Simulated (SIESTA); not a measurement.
Worked example: self-consistent single point of MgCo₄O₈ (R-3m, 13 atoms in the cell) in SIESTA.

Computed with SIESTA 5.4.2 with GGA PBEsol, numerical atomic orbitals DZP, PseudoDojo PBEsol standard norm-conserving potentials (rewritten from UPF to PSML).

The change in words: parallel starting moments; Spin: default → polarized. Reference geometry:
```
CELL_PARAMETERS angstrom
      2.81073     1.62278     4.89061
     -2.81073     1.62278     4.89061
      0.00000    -3.24555     4.89061
ATOMIC_POSITIONS crystal
  Mg 0.50000 0.50000 0.50000
  Co 0.50000 0.50000 0.00000
  Co 0.00000 0.50000 0.50000
  Co 0.50000 0.00000 0.50000
  Co 0.00000 0.00000 0.00000
  O  0.76132 0.76132 0.27229
  O  0.23868 0.23868 0.72771
  O  0.27229 0.76132 0.76132
  O  0.72771 0.23868 0.23868
  O  0.76132 0.27229 0.76132
  O  0.23868 0.72771 0.23868
  O  0.27080 0.27080 0.27080
  O  0.72920 0.72920 0.72920
```

Reference input (self-consistent single point, DFT, GGA PBEsol, numerical atomic orbitals DZP, PseudoDojo PBEsol standard norm-conserving potentials (rewritten from UPF to PSML)): XC.functional = GGA; XC.authors = PBEsol; potentials = PseudoDojo PBEsol standard; PAO.BasisSize = DZP; PAO.EnergyShift = 0.005 Ry; MeshCutoff = 400 Ry; kgrid.MonkhorstPack = 4 4 4; OccupationFunction = FD; ElectronicTemperature = 1160.45 K; MaxSCFIterations = 150; SCF.Mixer.Method = Broyden; SCF.Mixer.Weight = 0.2. This run's input differs from it in these lines:

```diff
@@ -46,2 +46,18 @@
 ElectronicTemperature        1160.45 K
+Spin                         polarized
+%block DM.InitSpin
+  1 +0.00
+  2 +0.75
+  3 +0.75
+  4 +0.75
+  5 +0.75
+  6 +0.00
+  7 +0.00
+  8 +0.00
+  9 +0.00
+  10 +0.00
+  11 +0.00
+  12 +0.00
+  13 +0.00
+%endblock DM.InitSpin
```

Output, abridged:

```
        iscf     Eharris(eV)        E_KS(eV)     FreeEng(eV)     dDmax    Ef(eV) dHmax(eV)
   scf:    1   -21590.870352   -21760.278311   -21760.642986  0.853553 -3.173262 31.333504
     spin moment: {S} , |S| = {        0.0        0.0    2.01657 }     2.01657
   scf:    2   -21792.470974   -21821.757473   -21822.027971  0.375291 -6.271088 20.108213
     spin moment: {S} , |S| = {        0.0        0.0    1.80607 }     1.80607
   scf:    3   -21702.728417   -21796.944567   -21797.122265  0.569907 -5.614791 36.563340
     spin moment: {S} , |S| = {        0.0        0.0    1.89014 }     1.89014
   [... lines left out ...]
     spin moment: {S} , |S| = {        0.0        0.0    1.60686 }     1.60686
   scf:   34   -21830.410158   -21830.410183   -21830.700231  0.000032 -5.936954  0.003185
     spin moment: {S} , |S| = {        0.0        0.0    1.60670 }     1.60670
   scf:   35   -21830.410191   -21830.410187   -21830.700231  0.000069 -5.936945  0.003057
     spin moment: {S} , |S| = {        0.0        0.0    1.60667 }     1.60667
   scf:   36   -21830.410144   -21830.410166   -21830.700232  0.000023 -5.936952  0.000916
     spin moment: {S} , |S| = {        0.0        0.0    1.60651 }     1.60651
SCF Convergence by DM+H criterion
max |DM_out - DM_in|         :     0.0000226805
max |H_out - H_in|      (eV) :     0.0009161965
SCF cycle converged after 36 iterations

Using DM_out to compute the final energy and forces

siesta: E_KS(eV) =           -21830.4102

siesta: E_KS - E_eggbox =    -21830.4102

siesta: Atomic forces (eV/Ang):
     1   -0.000000    0.000000   -0.000000
     2    0.000000    0.000000    0.000000
     3   -0.000000    0.000001    0.000000
     4    0.000000    0.000001    0.000000
     5    0.000000   -0.000000   -0.000000
     6   -0.000026    0.120856    0.340639
     7    0.000026   -0.120856   -0.340640
     8   -0.104687   -0.060395    0.340633
     9    0.104687    0.060395   -0.340633
    10    0.104682   -0.060423    0.340619
    11   -0.104682    0.060423   -0.340619
   [... lines left out ...]
siesta: FreeEng =    -21830.700232
siesta: Cell volume =        133.841758 Ang**3
siesta:         -52.67069730        -68.16459454  kBar
   [... lines left out ...]
     6    -0.650622    6.650622    0.011833  O
     7    -0.650622    6.650622    0.011833  O
     8    -0.650622    6.650622    0.011833  O
     9    -0.650622    6.650622    0.011833  O
    10    -0.650622    6.650622    0.011833  O
    11    -0.650622    6.650622    0.011833  O
    12    -0.457547    6.457547    0.095123  O
    13    -0.457547    6.457547    0.095123  O
 Total    -0.000000                1.606512
```

The run converged in 36 iterations. Against the reference run the free energy falls by 1.3 meV/atom, the pressure goes from -5.47 to -5.27 GPa, the largest force goes from 0.385 to 0.361 eV/Å and a net moment of 0.12 μB/atom forms. The full log also holds: “initDM: WARNING: atom 1 has a closed-shell and cannot be polarized”.

The starting cell comes from a database of computed structures (which also holds hypothetical and non-ambient phases and stackings), without a prior relaxation at this level. The magnetic order is the one reached from the typed start; others were not searched systematically. Values carry the incompleteness of an atom-centred basis. With a pressure of about -5 GPa the cell is away from its equilibrium volume at this level.

Cost on one core of a shared machine: roughly 5 min.
